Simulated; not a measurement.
We consider cubic perovskite LaAlO3 (cubic high-temperature phase), described by LDA (PAW).

Numerical settings: plane-wave cutoff 520 eV, 6×6×6 k mesh, scalar-relativistic PAW data made under PBE.

Computed at the level's own relaxed cell.

Hill averages of the elastic tensor: K = 223.1 GPa, G = 149.1 GPa. Volume 10.449 Å³/atom, mean atomic mass 42.777 u.

Problem. Work out the density, the sound velocities of a polycrystal and the elastic Debye temperature at this level.

Solution. ρ = 1.66054 × 42.777/10.449 = 6.798 g/cm³. v_l = √[(K + 4G/3)/ρ] = 7.878 km/s and v_t = √(G/ρ) = 4.683 km/s. The mean follows from 3/v_m³ = 1/v_l³ + 2/v_t³: v_m = 5.185 km/s. Θ_D = (ħ/k_B) v_m (6π²/V)^(1/3) = 76.38 K Å s/km × 5.185 × 1.7829 Å⁻¹ = 706 K, counting all atoms of the cell.

Note: the relaxation could not lower the start's symmetry, so the cell can be a saddle point above a distorted one.

The program is a quantum-chemistry and plane-wave code.
